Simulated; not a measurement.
The boundary is one mirror-built cell; no search for the lowest one was made.

The junction is mirror twin boundary on (101) in Ru (P6_3/mmc), close pairs merged, in-plane lattice of the filed cell and the cell area comes out as 13.19 Å². The transmission a spin is 1.915. The channels of the lower lead is 2.753 and the channels of the upper lead is 2.751.

Calculation: PBE (plane waves, PAW).

### Question
Work out the resistance-area product that the junction adds between diffusive leads.

### Answer
AR = A (h/2e²)[1/T − 1/(2N₁) − 1/(2N₂)] = 13.19 × 10⁻²⁰ m² × 12906 Ω × 0.159 = 0.27 × 10⁻¹⁵ Ω m².
